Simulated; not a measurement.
**Carrier properties of InP under load (space group Imm2)**

Here is the system:

```xyz
2
Lattice="0.0173 2.9559 2.9203 2.9559 0.0173 2.9203 2.9732 2.9732 0.0000" Properties=species:S:1:pos:R:3 pbc="T T T"
In     0.0000     0.0000     0.0058
P      1.4866     1.4866     1.4543
```

These are PBEsol with spin-orbit coupling, rigid bands (plane waves, PAW) values and carry that method's errors. Condition of this run: uniaxial stress along [110] of -1 GPa (compression positive) (the target of the relaxation). Geometry: cell and atoms relaxed with PBEsol, then loaded as said.

- band gap = 0.48 eV
- electron conductivity mass (300 K, dilute) = 0.056 (x), 0.056 (y), 0.052 (z) mₑ
- hole conductivity mass (300 K, dilute) = 0.53 (x), 0.53 (y), 0.48 (z) mₑ (from the diagonal conductivities along the cubic axes; x and y are equal by symmetry, but the stress makes holes heavier along [110] than along [1-10])
- effective density of states N_c (300 K) = 2.8e17 cm⁻³
- effective density of states N_v (300 K) = 1.2e19 cm⁻³
- density-of-states mass, electrons = 0.050 mₑ
- density-of-states mass, holes = 0.60 mₑ
- Seebeck coefficient, n-type 1e19 cm⁻³, 300 K = -43 μV/K
- Seebeck coefficient, p-type 1e19 cm⁻³, 300 K = 301 μV/K
- best p-type power factor at 300 K for τ = 10 fs (best axis; densities from 1e16 to 1e21 cm⁻³ tried, whether or not they can be reached) = 12.7 μW/(cm·K²) at 3e20 cm⁻³

Rigid bands; masses and Seebeck coefficients take one relaxation time τ for all states and one kind of carrier; polarons and phonon drag are left out.
